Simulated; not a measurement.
```xyz
28
Lattice="3.8952 0.0000 0.0000 0.0000 5.5074 0.0000 0.0000 0.0000 28.3561" Properties=species:S:1:pos:R:3 pbc="T T T"
Al     0.0000     0.0000     0.1694
P      1.9476     1.2808    -0.0035
Al     1.9476     2.5973     1.9628
P      0.0000     3.9739     1.9705
Al     0.0000    -0.1432     3.9212
P      1.9476     1.2336     3.9220
Al     1.9476     2.6074     5.8681
P      0.0000     3.9848     5.8681
Al     0.0000    -0.1432     7.8150
P      1.9476     1.2336     7.8143
Al     1.9476     2.5973     9.7734
P      0.0000     3.9739     9.7658
Al     0.0000     0.0000    11.5668
P      1.9476     1.2808    11.7398
Cu     1.9476     2.5815    13.5016
Br     0.0000     4.2380    13.7895
Cu     0.0000     0.1385    15.8240
Br     1.9476     1.6172    15.8461
Cu     1.9476     2.8701    17.9478
Br     0.0000     4.3696    17.9377
Cu     0.0000     0.1094    20.0462
Br     1.9476     1.6118    20.0462
Cu     1.9476     2.8701    22.1446
Br     0.0000     4.3696    22.1546
Cu     0.0000     0.1385    24.2684
Br     1.9476     1.6172    24.2463
Cu     1.9476     2.5815    26.5908
Br     0.0000     4.2380    26.3029
```

All values below come from PBE (plane waves to 420 eV, PAW). No spin–orbit coupling; PBE gaps are too small against experiment. Its k-point mesh 6×5×1, Fermi–Dirac width 0.01 eV.

Problem. This cell holds two materials in layers. Name them, and give its gap and band alignment.

Solution. A (110) superlattice of 7 layers of AlP and 7 of CuBr (both in the zinc blende type), in-plane lattice that of AlP; the cell holds Al7P7Cu7Br7. Offsets are the edge of CuBr less that of AlP.
```
Property                                                                                           Value
-----------------------------------------------------------------------  -------------------------------
strain of bulk CuBr held on this lattice, in plane and along the normal  -3.74 and -3.76 %, then +3.96 %
PBE gap of the superlattice over the mesh and listed points off it                               1.02 eV
valence offset, CuBr less AlP (PBE)                                                             +0.75 eV
conduction offset, CuBr less AlP (PBE)                                                          -0.42 eV
alignment (PBE)                                                                      type I (straddling)
```
